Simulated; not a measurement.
## SiO2 (C222₁, No. 20, 12 atoms in the cell; start mp-972808; a measured phase of this formula has another space group)

All values below come from LDA (plane waves, PAW).

Run with plane-wave cutoff 500 eV, 10×6×10 k mesh (along the axes of the cell as run), gaussian smearing 0.02 eV, scalar-relativistic PAW data made under PBE.

Cell (relaxed at this level):

Space group C222₁ (No. 20); a = 4.8984 Å, b = 8.8040 Å, c = 8.1354 Å, α = β = γ = 90.00°

| atom | site | symmetry | x | y | z |
|---|---|---|---|---|---|
| Si | 8c | 1 | 0.4031 | 0.1638 | 0.0628 |
| O | 8c | 1 | 0.1514 | 0.2805 | 0.0519 |
| O | 4b | .2. | 0.0000 | 0.6540 | 0.2500 |
| O | 4a | 2.. | 0.3024 | 0.0000 | 0.0000 |
(The calculation used a cell of 12 atoms; values per cell refer to that cell.)

```
Item                           Result
--------  ---------------------------
band gap  5.55 eV (on the SCF k mesh)
```

Note: the relaxation could not lower the start's symmetry, so the cell can be a saddle point above a distorted one.

The result took very roughly 40 core-minutes.

A start named mp-… is a Materials Project structure, which need not be a measured phase.
